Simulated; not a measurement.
# GaN, pressure series

Take GaN in the zinc blende structure (space group F-43m, No. 216; a = 4.4554 Å) as the base.

Cell and atoms are relaxed at each pressure.

Calculations: LDA (PAW; 420 eV plane waves; no spin-orbit coupling).

| P (GPa) | V (Å³/atom) |
|---|---|
| -2.00 | 11.167 |
| -1.00 | 11.110 |
| 0.90 | 11.007 |
| 2.10 | 10.944 |
| 4.50 | 10.823 |
| 9.00 | 10.614 |
| 15.00 | 10.366 |
| 22.50 | 10.091 |
| 30.00 | 9.850 |

Problem. Fit a third-order Birch–Murnaghan equation of state.

Solution. Least squares on P(V) = (3B₀/2)[(V₀/V)^(7/3) − (V₀/V)^(5/3)]·[1 + (3/4)(B₀′ − 4)((V₀/V)^(2/3) − 1)] gives V₀ = 11.06 Å³/atom, B₀ = 203 GPa and B₀′ = 4.3.

Between the base and pressure 22.5 GPa the gap moves from 1.96 eV to 2.55 eV, a mean slope of 26 meV/GPa.

Load acts through the strain it causes; cell and atoms are relaxed under it. No phonon test of stability was made. Tetrahedral semiconductors of this kind turn to denser phases somewhere between about 1 and 50 GPa; those were not computed, so compressed cells here can lie past the real transition. This is not the structure that GaN has at room temperature and ambient pressure.
